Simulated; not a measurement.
The parent structure is SnSe2 in the CdI2 type structure (space group P-3m1, No. 164; a = 3.826 Å, c = 6.231 Å; layered, stacked along the Cartesian z axis).

The values are results of r2SCAN+rVV10/PAW, no spin-orbit coupling, not measurements.

Before the change:

Band gap: 0.94 eV
Volume per atom: 26.33 Å³

One thing is altered: the layers are restacked (one layer a cell, next layer shifted by a/√3 the other way, start R-3m; a/√3 is a third of the long diagonal of a hexagonal layer's cell, and shifts in brackets are in units of the in-plane vectors) and relaxed. This puts the facing Se atoms of neighbouring layers directly on top of each other, and the R-3m symmetry keeps them there, so the layers can't slide back to a more favourable stacking.

Starting cell:

```
CELL_PARAMETERS angstrom
     -3.82584     0.00000     0.00000
     -1.91292    -3.31327     0.00000
     -1.91292    -1.10442     6.23092
ATOMIC_POSITIONS crystal
  Se 0.33333 0.33333 0.00000
  Sn 0.91569 0.91569 0.25294
  Se 0.49804 0.49804 0.50588
```

Q: What happens to the gap character?

A: The gap character (in this cell's own zone, which can be folded) stays indirect, now k = (0.100, 0.200, 0.200) in the run's primitive reciprocal basis → L.

Q: How wide is the gap between layers (the height between facing Se planes) after the change?

A: The gap between layers is 3.83 Å.

Q: How does this affect the band gap?

A: The band gap grows by 0.03 eV (0.94 eV → 0.97 eV). The band edges were read at sampled k-points only, so a change this small is close to no change.

Q: Estimate the effect on the volume per atom.

A: The volume per atom rises by 3.01 Å³ (26.33 Å³ → 29.34 Å³).

Stability against distortions was not tested. k-point labels follow each cell's own Brillouin zone.
